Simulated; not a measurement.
Base system: SrIF (space group P4/nmm, No. 129; a = 4.200 Å, c = 8.917 Å; a cell from a computed database, its experimental status unchecked; layered, stacked along the Cartesian z axis).

One thing is altered: cell and atoms relaxed at a pressure of 0.3 GPa.

Levels (PAW): PBEsol (420 eV, spin-orbit coupling left out); r2SCAN (500 eV, without spin-orbit coupling); HSE06 (420 eV, without spin-orbit coupling).

One geometry, relaxed with PBEsol, under each level:

```csv
level,band gap,lowest conduction level above the VBM at special points,pressure
PBEsol,4.29 eV,Γ 4.29 eV; Z 4.50 eV; M 4.77 eV; A 5.13 eV,3.0 kbar
r2SCAN,?,?,?
HSE06,5.44 eV,Γ 5.44 eV; Z 5.69 eV; M 5.91 eV,–
```

Question: Give the withheld r2SCAN results.

Answer: 
- r2SCAN, band gap: 4.93 eV
- r2SCAN, lowest conduction level above the VBM at special points: Γ 4.93 eV; Z 5.16 eV; M 5.40 eV; A 5.81 eV
- r2SCAN, pressure: 19.4 kbar

Single points use the geometry relaxed with PBEsol. Their cutoffs differ, which shifts pressures a little. With I present, leaving out spin-orbit coupling can change the band edges. Load acts through the strain it causes; cell and atoms are relaxed under it. Stability against distortions was not tested. No dispersion term is included in the PBEsol runs.
